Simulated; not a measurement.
## A computed series for Lu: response to strain

Base system: Lu in the hcp (Mg type) structure (space group P6_3/mmc, No. 194; relaxed with 0.1 eV smearing).

```
Lu
1.0
    3.50616     0.00000     0.00000
   -1.75308     3.03643     0.00000
    0.00000     0.00000     5.48202
Lu
2
Cartesian
  1.75308   1.01214   4.11151
  0.00000   2.02428   1.37050
```

Cartesian axes are those of the cell as printed.

Strains are applied to the cell and any free atomic positions relax.

All numbers come from PBE, no spin-orbit coupling.

Notes on the quantities. energy relative to the base: free energy F.

```csv
uniaxial strain ε_xx (%),energy relative to the base (meV/atom)
0,0.0
0.5,0.2
1,?
1.5,1.8
2,3.1
2.5,4.8
3,6.9
```

Problem. Fit ΔE = Aε² + Bε³ (ε in %) to the rows shown and predict the withheld row.

Solution. Least squares on the printed values gives A = 0.803 and B = -0.013 meV/atom (largest residual 0.0 meV/atom); this predicts 0.8 meV/atom, and the run gives 0.8 meV/atom, in agreement.

Stability against distortions was not tested.
